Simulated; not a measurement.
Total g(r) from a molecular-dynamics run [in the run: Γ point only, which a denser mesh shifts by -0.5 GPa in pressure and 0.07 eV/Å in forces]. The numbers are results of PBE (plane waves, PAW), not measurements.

```csv
r (Å),g(r)
1.02,0.00
1.14,0.00
1.26,0.00
1.38,0.00
1.50,0.02
1.62,0.37
1.74,1.49
1.86,2.14
1.98,2.01
2.10,1.75
2.22,1.48
2.34,0.96
2.46,0.48
2.58,0.21
2.70,0.18
2.82,0.38
2.94,0.86
3.06,1.33
3.18,1.44
3.30,1.22
3.42,1.12
3.54,1.39
3.66,1.72
3.78,1.60
3.90,1.11
4.02,0.61
4.14,0.36
4.26,0.34
4.38,0.46
```

Task: Which system gave this curve?
A. Be2C (antifluorite type), crystal, 1738 K
B. InP (zinc blende), crystal, 860 K
C. Si (diamond structure), crystal, 298 K, 2.0 GPa
D. NiSi2 (fluorite type), crystal, 948 K

Result: A, Be2C (antifluorite type), crystal, 1738 K
